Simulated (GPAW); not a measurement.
Worked example: self-consistent single point of PrN (Fm-3m, 2 atoms in the cell) in GPAW.

Method of the run: LDA (Perdew-Wang 92), GPAW PAW datasets LDA (gpaw-data 1.0.1) (plane waves; GPAW 25.7.0).

```
PrN
1.0
    0.00000     2.60663     2.60663
    2.60663     0.00000     2.60663
    2.60663     2.60663     0.00000
Pr N
1 1
Direct
  0.50000   0.50000   0.50000
  0.00000   0.00000   0.00000
```
Moments meant for the start (each program seeds them in its own way; μB, in the order of the atoms Pr N): 2.0 0.0.

Reference input (self-consistent single point, DFT LDA (Perdew-Wang 92), plane waves, GPAW PAW datasets LDA (gpaw-data 1.0.1)): spinpol = true; mode = pw; ecut = 950 eV; xc = LDA; kpts = 14 14 14; mesh shift (steps) = 0 0 0; occupations.name = fermi-dirac; occupations.width = 0.136 eV; nbands = -8; convergence.forces = 0.001 eV/Å; symmetry.symmorphic = false; symmetry.tolerance = 0.0005. This run's input differs from it in these lines:

```diff
@@ -17,3 +17,3 @@
             xc='LDA',
-            kpts={'size': (14, 14, 14), 'gamma': True},
+            kpts=(1, 1, 1),
             occupations={'name': 'fermi-dirac', 'width': 0.136},
```

The program printed (abridged):

```
     iter     time        total  log10-change:         magmom
                         energy   eigst   dens  force
iter:   1 --:--:--   -23.827627                          +2.0034
iter:   2 --:--:--   -17.444735   +0.12  -0.86           +1.3363
iter:   3 --:--:--   -18.641621   +1.05  -0.89           +1.4072
iter:   4 --:--:--   -12.799665   +0.07  -0.48           +1.1456
iter:   5 --:--:--   -16.437167   +0.04  -0.99           +1.0961
   [... 91 lines left out ...]
iter:  97 --:--:--   -10.178694   -0.14  -1.34           +1.9982
iter:  98 --:--:--    -9.712739   -1.26  -1.38           +1.9928
   [... lines left out ...]
iter: 100 --:--:--    -9.846681   -1.95  -1.81           +2.0180

Did not converge!

Here are some tips:

1) Make sure the geometry and spin-state is physically sound.
2) Use less aggressive density mixing.
3) Solve the eigenvalue problem more accurately at each scf-step.
4) Use a smoother distribution function for the occupation numbers.
5) Try adding more empty states.
6) Use enough k-points.
7) Don't let your structure optimization algorithm take too large steps.
8) Solve the Poisson equation more accurately.
9) Better initial guess for the wave functions.

See details here:

    https://gpaw.readthedocs.io/documentation/convergence.html
Traceback (most recent call last):
   [... frames left out ...]
gpaw.KohnShamConvergenceError: Did not converge!  See text output for help.
```

The run ended unconverged after 100 iterations. 

The starting cell comes from a database of computed structures (which also holds hypothetical and non-ambient phases and stackings), without a prior relaxation at this level.
